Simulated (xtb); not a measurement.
xtb 6.7.1, GFN2-xTB: Os(Cp)2 anion ([Os+2].c1cc[cH-]c1.c1cc[cH-]c1), charge -1, multiplicity 2, 21 atoms. The geometry is a generated start, not checked to be a minimum at this level.

```json
{
 "method": "GFN2-xTB",
 "--acc": "1 (default)",
 "--etemp (K)": "300 (default)",
 "detailed input (--input)": "none: ANC optimiser, Lindh (1995) Hessian, microcycle=20, maxdispl=1.0, hlow=0.01 (default)",
 "basis_functions": "60",
 "valence_electrons": "59"
}
```

```xyz
21

Os    -0.0005     0.0012     0.0017
C      1.2930    -1.6308     0.8577
C     -0.0713    -2.0079     1.0150
C     -0.6968    -1.0532     1.8662
C      0.2807    -0.0855     2.2347
C      1.5105    -0.4421     1.6114
H      2.0568    -2.2189     0.3705
H     -0.5129    -2.9294     0.6636
H     -1.6944    -1.1292     2.2738
H      0.1494     0.6948     2.9701
H      2.4681     0.0232     1.7936
C     -1.6141     0.6783    -1.4183
C     -0.5922     0.0329    -2.1704
C      0.6076     0.7847    -2.0188
C      0.3272     1.8953    -1.1731
C     -1.0460     1.8295    -0.8015
H     -2.6630     0.4214    -1.4294
H     -0.7353    -0.7963    -2.8478
H      1.5263     0.6229    -2.5635
H      0.9985     2.7166    -0.9692
H     -1.5916     2.5927    -0.2661
```

Charge -1 and multiplicity 2 are set for this test and not shown to be the ground state. GFN-xTB has no spin term: --uhf 1 sets the occupations alone.

The structure is relaxed from this start with --opt LEVEL for the levels crude, sloppy, loose, lax, normal, tight, vtight, extreme, once each. Up to the end of the extreme run atoms move by at most 1.0 Å along an axis.

Problem. Choose the cheapest level whose final energy lies within 5 meV of that of extreme.

Solution. vtight: 68 cycles against 68, ending 0.000 meV above.

```json
[
 {"level": "crude", "cycles": "5", "energy above the extreme run (meV)": "330", "gradient norm (eV/Å)": "0.082"},
 {"level": "sloppy", "cycles": "6", "energy above the extreme run (meV)": "330", "gradient norm (eV/Å)": "0.011"},
 {"level": "loose", "cycles": "6", "energy above the extreme run (meV)": "330", "gradient norm (eV/Å)": "0.011"},
 {"level": "lax", "cycles": "6", "energy above the extreme run (meV)": "330", "gradient norm (eV/Å)": "0.011"},
 {"level": "normal", "cycles": "7", "energy above the extreme run (meV)": "330", "gradient norm (eV/Å)": "0.0063"},
 {"level": "tight", "cycles": "8", "energy above the extreme run (meV)": "330", "gradient norm (eV/Å)": "0.0056"},
 {"level": "vtight", "cycles": "68", "energy above the extreme run (meV)": "under 0.01", "gradient norm (eV/Å)": "0.0019"},
 {"level": "extreme", "cycles": "68", "energy above the extreme run (meV)": "—", "gradient norm (eV/Å)": "0.0019"}
]
```
